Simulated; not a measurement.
**Ti3Al under a change: Al → Cd**

The parent structure is Ti$_{3}$Al (space group P6_3/mmc, No. 194; a = 5.755 Å, c = 4.655 Å).

Perturbation: Cd takes the place of Al on all its sites, then cell and atoms are relaxed.

All numbers come from DFT with PBE, PAW potentials and a 420 eV plane-wave cutoff, scalar-relativistic without spin-orbit coupling, earlier PAW set. k-mesh 9×9×10 (Γ-centred); smearing 0.05 eV (Fermi–Dirac), for the changed cell.

| quantity | base | changed | shift |
|---|---|---|---|
| density | 4.24 g/cm³ | 5.90 g/cm³ | +1.66 g/cm³ |
| lattice parameter a | 575.5 pm | 586.8 pm | +11.3 pm |
| c/a ratio | 0.809 | 0.824 | +0.015 |
| shortest interatomic distance | 282.4 pm | 290.3 pm | +7.9 pm |
| band gap | zero | zero | – |

Final structure:

```
Ti3Cd
1.0
    5.86796     0.00000     0.00000
   -2.93398     5.08180     0.00000
    0.00000     0.00000     4.83273
Ti Cd
6 2
Cartesian
  2.93398   3.40579   1.20818
 -1.48252   4.24380   3.62455
  1.45146   0.83800   1.20818
  0.00000   1.67600   3.62455
  4.41649   0.83800   1.20818
  1.48252   4.24380   3.62455
  0.00000   3.38787   1.20818
  2.93398   1.69393   3.62455
```

Cost of the whole job for the changed cell (relaxation, final SCF and bands): roughly 7 core-minutes.

Stability against distortions was not tested. As relaxed here, Ti3Cd is a hypothetical phase, not in the database extracts checked. All final runs are without spin polarisation. Ti3Cd has a high density of states at the Fermi level and may be magnetic at this level.
